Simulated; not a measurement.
System: interstitial H in zinc-blende ZnTe (charge state +1). The step: several atoms move together, H the farthest; the atom moves 2.20 Å along (-0.25, -0.25, 0.02) of the unit cell; the moving atom starts with neighbours Te at 1.70; Zn at 2.05 Å and ends with Te at 1.71; Zn at 1.98 Å. DFT values are from the program (plane-wave PAW, 420 eV unless said) in a cell of 64 host sites, spin-restricted, static, with no finite-size correction. The charge state is imposed; whether it is stable for some Fermi level was not computed. Sites that were not tried may lie lower. For the PBE band: the saddle point's order was not checked, and it lies on a symmetry element of the cell, where a band can be held.

```csv
Level,Forward barrier (eV),Cost of the band or of the saddle's single point
"CHGNet universal potential (has no charge state), its own band",0.02,-
"PBE, one k-point at (0.250, 0.250, 0.250), band relaxed",0.42,very roughly 4 core-hours
"PBE, a 2×2×2 k-point mesh shifted by half a step, same geometries",0.44,around 24 core-minutes (rough)
"r2SCAN at 500 eV, one k-point at (0.250, 0.250, 0.250), same geometries",…,very roughly 11 core-minutes
```

Q: What belongs in the gaps?

A: 
- r2SCAN at 500 eV, one k-point at (0.250, 0.250, 0.250), same geometries, Forward barrier (eV): 0.51

The program is a first-principles code.
